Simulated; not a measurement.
Pair distribution function (B-Si) of composition Si15B, cell Si60B4, first heated far above this temperature, then brought to it [in the run: it was liquid; mean temperature 2284 K (target 2340 K); density 2.36 g/cm³; one k-point, which a denser mesh shifts by 0.1 GPa in pressure and 0.09 eV/Å in forces], from MD at 2284 K. All values below come from PBE (plane waves, PAW). Volume per atom 19.02 Å³, mean pressure -0.2 GPa. The solute's share, one atom in sixteen, is far above doping levels in devices.

```
r (Å) | g(r)
     1.02 |  0.00
     1.10 |  0.00
     1.18 |  0.00
     1.26 |  0.00
     1.34 |  0.00
     1.42 |  0.00
     1.50 |  0.00
     1.58 |  0.00
     1.66 |  0.00
     1.74 | # 0.13
     1.82 | ######## 0.73
     1.90 | ################### 1.74
     1.98 | ############################## 2.71
     2.06 | ############################# 2.65
     2.14 | ######################### 2.29
     2.22 | ######################## 2.13
     2.30 | ################ 1.43
     2.38 | ############# 1.18
     2.46 | ########## 0.91
     2.54 | ######## 0.70
     2.62 | ####### 0.66
     2.70 | ####### 0.61
     2.78 | ####### 0.59
     2.86 | ####### 0.65
     2.94 | ####### 0.67
     3.02 | ####### 0.59
     3.10 | ######## 0.68
     3.18 | ########## 0.90
     3.26 | ########## 0.91
     3.34 | ############ 1.05
     3.42 | ############ 1.05
     3.50 | ############ 1.06
     3.58 | ########### 0.97
     3.66 | ############# 1.17
     3.74 | ############# 1.17
     3.82 | ############ 1.12
     3.90 | ############ 1.10
     3.98 | ############# 1.19
     4.06 | ############# 1.13
     4.14 | ############# 1.19
     4.22 | ############ 1.07
     4.30 | ########## 0.94
     4.38 | ########### 1.00
     4.46 | ########## 0.88
     4.54 | ########## 0.91
     4.62 | ########### 0.96
     4.70 | ########## 0.93
     4.78 | ########### 1.01
     4.86 | ########## 0.95
     4.94 | ########## 0.93
     5.02 | ########### 0.96
     5.10 | ############ 1.06
     5.18 | ########### 1.04
     5.26 | ########## 0.94
```

Task: Read off where the first shell ends and the number of neighbours in it.

Result: first minimum near 2.9 Å (g down to about 0.6); 4.9 Si round each B and 0.3 B round each Si in the shell, from n = 4πρ∫r²g(r)dr.
